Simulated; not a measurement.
A periodic model of amorphous IGZO (In10Ga10Zn10O40):

```
GaInZnO4
1.0
    9.52329     0.00000     0.00000
    0.00000     9.52329     0.00000
    0.00000     0.00000     9.52329
In Ga Zn O
10 10 10 40
Direct
  0.06121   0.71734   0.70669
  0.38351   0.55707   0.52981
  0.52166   0.79302   0.22971
  0.10070   0.39338   0.52972
  0.59910   0.19589   0.61663
  0.50472   0.08513   0.02040
  0.78493   0.87726   0.51527
  0.27953   0.13768   0.74116
  0.28851   0.58218   0.10639
  0.76823   0.47973   0.69791
  0.68390   0.56070   0.04152
  0.80346   0.26173   0.35891
  0.85684   0.96224   0.19634
  0.24439   0.24476   0.12232
  0.97279   0.45438   0.18050
  0.07090   0.74279   0.37884
  0.00352   0.72476   0.02319
  0.34116   0.80250   0.86755
  0.24198   0.95738   0.17604
  0.46616   0.40183   0.84366
  0.90953   0.14161   0.68393
  0.80403   0.23945   0.98758
  0.08883   0.03871   0.44045
  0.39313   0.16062   0.37301
  0.08357   0.38580   0.86973
  0.71241   0.88060   0.89098
  0.77725   0.60054   0.37645
  0.44605   0.87989   0.58149
  0.05034   0.00382   0.91098
  0.51174   0.40424   0.27750
  0.87581   0.28014   0.17075
  0.33401   0.80108   0.07782
  0.68482   0.50223   0.23103
  0.25429   0.08875   0.00423
  0.09637   0.17561   0.59475
  0.97331   0.19407   0.87413
  0.73964   0.01933   0.68125
  0.50200   0.20429   0.82786
  0.54172   0.43845   0.65714
  0.50664   0.91628   0.86477
  0.60319   0.24646   0.38774
  0.41174   0.07892   0.56686
  0.31053   0.36323   0.44842
  0.38248   0.71976   0.68173
  0.73738   0.04112   0.05155
  0.43371   0.29183   0.12141
  0.66969   0.75576   0.06804
  0.14279   0.40125   0.07418
  0.41605   0.60047   0.30094
  0.58247   0.83196   0.43804
  0.08913   0.63468   0.20701
  0.78511   0.65359   0.57035
  0.03059   0.91699   0.10276
  0.89261   0.56211   0.03246
  0.99338   0.48840   0.71910
  0.44561   0.00671   0.22155
  0.20200   0.92996   0.78177
  0.80228   0.28890   0.57966
  0.86950   0.06727   0.36630
  0.16590   0.67200   0.90649
  0.69791   0.40841   0.90337
  0.93683   0.43096   0.37908
  0.00548   0.86111   0.54664
  0.86832   0.78806   0.30820
  0.15346   0.61692   0.51612
  0.20570   0.88079   0.35413
  0.46682   0.55062   0.97165
  0.27144   0.35662   0.78591
  0.91347   0.81801   0.86272
  0.19638   0.14354   0.28067
```

Methods: PBE, scalar-relativistic without spin-orbit coupling; r2SCAN, scalar-relativistic without spin-orbit coupling; HSE06, scalar-relativistic without spin-orbit coupling. Neutral PBE cell, which sets geometry, pressure and energy: sampling: a 2×2×2 Γ-centred mesh; Fermi-Dirac width 0.02 eV; no spin polarisation. Exact exchange is cut at the faces of this 10 Å cell, which leaves hybrid gaps a finite-size error.

The cell was made by melting and quenching with the CHGNet potential and then relaxed with DFT. O atoms were pushed apart under 1.9 Å during the dynamics, to hinder bonds among them. The hot cell started wider than the set density and was brought back towards it in steps. It is the lowest in DFT energy of 2 quenches. It is a model cell: composition and starting density were chosen by hand, and all elements were melted together. No dispersion term was used. Its density started from a set value of 6.09 and ended at 6.04 g/cm³. Cooling (nominally 84 K/ps over its main leg) ran many orders faster than in experiment, which tends to leave more defects and strain. One small periodic cell is one sample of the glass; other quenches scatter about these values. The volume was free in the relaxation, at fixed shape.

Problem. Give the pressure, the energy against reference phases and the spacing of the highest filled and lowest empty levels.

Solution. 
- Pressure on a 2×2×2 Γ-centred mesh = 0.24 GPa
- Largest force and stress component on that mesh (the relaxation ran on the zone centre alone) = 0.06 eV/Å and 1.4 GPa
- Energy relative to spinel ZnGa2O4 + bixbyite In2O3 + wurtzite ZnO (lowest mix at this level among the phases computed, not always the ambient ones) = 0.180 eV/atom
- Level gap on a 2×2×2 Γ-centred mesh (PBE) = 0.70 eV
- Level gap at the zone centre (PBE) = 0.70 eV
- Level gap at the zone centre (r2SCAN) = 1.18 eV
- Level gap at the zone centre (HSE06) = 2.27 eV
- Distance between the nearest levels spread over more than a fifth of the atoms or a third of the atoms of their main element (six at least) (PBE, zone centre) = 0.81 eV

Problem. At PBE and the zone centre, how localised are the states just below and above the Fermi level (participation number: the atoms over which a state spreads)?

Solution. The highest filled state is spread over 6.1 atoms' worth, largest on O47, with weights by element (charge in smoothed Voronoi cells) O 0.90, Zn 0.07, Ga 0.02. The lowest empty state is spread over 64.3 atoms' worth, largest on In2, with weights by element (charge in smoothed Voronoi cells) O 0.50, In 0.21, Zn 0.15.

At PBE the levels at the filled edge of the gap are localised (band-tail or defect states).

Bonds are counted up to In-In 3.12 Å, In-Ga 2.90 Å, In-Zn 2.90 Å, In-O 2.70 Å, Ga-Ga 2.68 Å, Ga-Zn 2.68 Å, Ga-O 2.42 Å, Zn-Zn 2.68 Å, Zn-O 2.58 Å, O-O 1.58 Å. Two cations that share two anions don't count as bonded, nor two that share one unless they lie closer than In-In 3.04 Å, In-Ga 2.82 Å, In-Zn 2.82 Å, Ga-Ga 2.61 Å, Ga-Zn 2.61 Å, Zn-Zn 2.61 Å.

Added carriers, by PBE, scalar-relativistic without spin-orbit coupling on the zone centre alone. Charged cells keep the cell fixed and stand in a uniform background, with no image correction, at a width of 0.01 eV; where the count is odd the moment is locked at 1 μB, unless the neutral cell bore moments. Each starts from the undistorted neutral geometry alone. PBE's self-interaction favours spread-out carriers, so it can miss traps that a hybrid finds.

Problem. What happens at PBE when the cell takes an extra electron and the atoms relax?

Solution. Relaxation lowers the charged cell by 0.01 eV. The largest moves are O67 0.02 Å, O43 0.02 Å, O60 0.02 Å, In2 0.02 Å. The level that holds the added charge spreads over 64.2 atoms' worth, most on In2 (weight 0.03): a carrier spread over the cell. No bond crosses its cut-off with a change of over 0.15 Å (metal-metal contacts aside). Made neutral again at that geometry, the cell lies +0.01 eV from the neutral start.

Problem. What happens at PBE when the cell takes a hole and the atoms relax?

Solution. Relaxation lowers the charged cell by 0.18 eV. The largest moves are Zn28 0.31 Å, O40 0.30 Å, Zn26 0.27 Å, O33 0.21 Å. The level that was emptied spreads over 3.2 atoms' worth, most on O40 (weight 0.41): a localised (trapped) carrier, which neighbours of that atom can share. No bond crosses its cut-off with a change of over 0.15 Å (metal-metal contacts aside). Made neutral again at that geometry, the cell lies +0.58 eV from the neutral start (a closed shell was imposed there, with levels 0.05 eV apart, so this is an upper bound).
